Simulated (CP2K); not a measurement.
# How far to go with the k-point mesh: SiO2 (Cmm2, 6 atoms in the cell)

```xyz
6
Lattice="4.1925 0.0000 0.0000 0.0000 4.1925 0.0000 0.0000 0.0000 2.6780" Properties=species:S:1:pos:R:3 pbc="T T T"
Si     0.0000     0.0000     0.0500
Si     2.0963     2.0963     1.3390
O      1.2829     1.2829     0.0000
O      3.3792     0.8134     1.3390
O      0.8134     3.3792     1.3390
O      2.9096     2.9096     0.0000
```

Computed with CP2K with PBE, GPW, DZVP-MOLOPT-SR-GTH basis, GTH-PBE potentials (GTH_POTENTIALS).

Base settings: CUTOFF = 450 Ry; REL_CUTOFF = 50 Ry; SMEAR/METHOD = FERMI_DIRAC; ELECTRONIC_TEMPERATURE = 232.09 K; KPOINTS/SCHEME = MONKHORST-PACK 3 3 4; GAMMA_CENTERED = T; XC_FUNCTIONAL = PBE; Si/BASIS_SET = DZVP-MOLOPT-SR-GTH; Si/POTENTIAL = GTH-PBE-q4; O/BASIS_SET = DZVP-MOLOPT-SR-GTH.

Moved along: GAMMA_CENTERED.

The second cell is the first with its lattice scaled by 0.98.

Only quantities that move along the ladder and can be compared are tabulated.

The starting cell has typed, rounded lattice constants, without a prior relaxation at this level. Its lattice was rescaled by up to half a per cent. One atom was moved a little off its site on purpose. Values carry the incompleteness of an atom-centred basis. In the base run, with a pressure of about 8 GPa the cell is away from its equilibrium volume at this level. In the base run, forces exceed 1 eV/Å.

```csv
KPOINTS/SCHEME,free energy less the last step's (meV/atom),energy of the compressed cell less the first (meV/atom),pressure (GPa),largest difference of a force vector from the last step's (eV/Å),gap on the mesh (eV)
MONKHORST-PACK 2 2 2,137.99,56.91,9.00,0.091,5.286
MONKHORST-PACK 2 2 3,19.21,53.19,7.82,0.020,5.318
MONKHORST-PACK 3 3 4,2.60,53.07,7.81,0.002,5.327
MONKHORST-PACK 3 3 5,0.57,53.04,7.81,0.000,5.328
MONKHORST-PACK 4 4 5,0.41,53.07,7.82,0.001,5.328
MONKHORST-PACK 4 4 6,0.08,53.07,7.82,0.000,5.329
MONKHORST-PACK 5 5 7,0.02,53.08,7.82,0.000,5.329
MONKHORST-PACK 5 5 8,0.00,53.08,7.82,0.000,5.329
MONKHORST-PACK 6 6 9,0.00,53.08,7.82,0.000,5.329
MONKHORST-PACK 6 6 10,0.00,53.08,7.82,0.000,5.329
MONKHORST-PACK 7 7 11,0.00,53.08,7.82,0.000,5.329
MONKHORST-PACK 8 8 12,0.00,53.08,7.82,0.000,5.329
MONKHORST-PACK 8 8 13,0.00,53.08,7.82,0.000,5.329
MONKHORST-PACK 9 9 14,0.00,53.08,7.82,0.000,5.329
MONKHORST-PACK 10 10 16,0.00,53.08,7.82,0.000,5.329
```

Coarsest KPOINTS/SCHEME that holds the forces within 0.005 eV/Å of the last step, with all finer ones: MONKHORST-PACK 3 3 4; the step before is off by 0.020 eV/Å.

Coarsest KPOINTS/SCHEME that holds the free energy within 5 meV/atom of the last step, with all finer ones: MONKHORST-PACK 3 3 4; the step before is off by 19 meV/atom.

Coarsest KPOINTS/SCHEME that holds the energy of the compressed cell less the first within 1 meV/atom of the last step, with all finer ones: MONKHORST-PACK 2 2 3; the step before is off by 3.8 meV/atom.

The energy difference between the two cells stays within 1 meV/atom of the last step's from MONKHORST-PACK 2 2 3 on, the total only from MONKHORST-PACK 3 3 5 on: much of the error is common to both cells and cancels.
